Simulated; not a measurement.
Unnamed-code run on a sheet of SnC (2 atoms in the cell): self-consistent single point.

Method of the run: revPBE, default PAW files made with PBE (plane waves; the unnamed code).

```xyz
2
Lattice="3.7669 0.0000 0.0000 -1.8834 3.2622 0.0000 0.0000 0.0000 14.0000" Properties=species:S:1:pos:R:3 pbc="T T T"
Sn     1.8834     1.0874     7.0000
C      0.0000     2.1748     7.0000
```

Reference input (self-consistent single point, DFT, revPBE, plane waves, default PAW files made with PBE): kpoints.mp_grid.grid = 8 8 1; hamiltonian.xc = revpbe; hamiltonian.pseudopotentials = {kind: paw} (the program's default PAW files); scf.occupations.method = fermi_dirac; scf.occupations.width = 0.1 eV. This run's input differs from it in these lines:

Unnamed-code input:
```diff
@@ -8,2 +8,4 @@
     - { symbol: C, position: [0.33333300, 0.66666700, 0.50000000] }
+basis:
+  ecutwfc: 630.0 eV
 kpoints:
```

The program printed (abridged):

```
SCF iter   1: F=—  HF=-6279.493108 eV  |F-HF|=—  |Δ(HF+E_count)|=         —  Δρ=3.16e-3  dr2=2.42e-2  ethr=1.77e-3  ⟨swp⟩=5.9  Hψ=864  notcnv=0
all-band conjugate gradients solve this SCF's bands
preconditioner: auto → LDOS
SCF iter   2: F=—  HF=-6279.502263 eV  |F-HF|=—  |Δ(HF+E_count)|=   9.16e-3  Δρ=3.74e-3  dr2=3.98e-2  ethr=1.34e-4  ⟨swp⟩=2.5  Hψ=347  notcnv=0
SCF iter   3: F=—  HF=-6279.493215 eV  |F-HF|=—  |Δ(HF+E_count)|=   9.05e-3  Δρ=4.07e-4  dr2=3.57e-4  ethr=1.34e-4  ⟨swp⟩=2.3  Hψ=224  notcnv=0
SCF iter   4: F=—  HF=-6279.493205 eV  |F-HF|=—  |Δ(HF+E_count)|=   9.91e-6  Δρ=7.53e-5  dr2=8.64e-6  ethr=1.98e-6  ⟨swp⟩=2.0  Hψ=190  notcnv=0
SCF iter   5: F=—  HF=-6279.493231 eV  |F-HF|=—  |Δ(HF+E_count)|=   2.56e-5  Δρ=2.67e-5  dr2=9.46e-7  ethr=4.80e-8  ⟨swp⟩=2.0  Hψ=221  notcnv=0
SCF iter   6: F=-6279.493231 eV  HF=-6279.493231 eV  |F-HF|=3.62e-8  |Δ(HF+E_count)|=   3.35e-8  Δρ=4.22e-6  dr2=3.04e-8  ethr=5.56e-10  ⟨swp⟩=7.0  Hψ=809  notcnv=0
SCF 1 converged in 6 iterations: F = -6279.493231 eV  dr2 = 3.04e-8
Free energy (F): -6279.493231 eV
Internal energy: -6279.483454 eV  (E = F + TS)
E sigma→0 (E₀):  -6279.488343 eV
Entropy (-TS):   -0.009776 eV (-4.888 meV/atom)
Fermi energy:    -1.509512 eV
--- Forces (eV/Å), atoms counted from 1 ---
  atom   1  Sn     0.00000000    -0.00000000     0.00000000
  atom   2  C     -0.00000000     0.00000000    -0.00000000
--- Stress (GPa, compression-positive) ---
       -3.247614      -0.000000      -0.000000
       -0.000000      -3.247614      -0.000000
       -0.000000      -0.000000       0.000220
  P = ⅓ Tr σ = -2.1650 GPa (-21.650 kbar)
  The stress holds the Pulay correction. Without it, at fixed plane waves, as pw.x and ABINIT print it: P = -2.1663 GPa
```

The run converged in 6 iterations. Against the reference run, at the default cutoff of 420 eV, the free energy goes down by 2.3 meV/atom.

The starting cell was generated: these elements placed on a structure prototype, without a prior relaxation; it need not be a known phase or ordering of this composition.
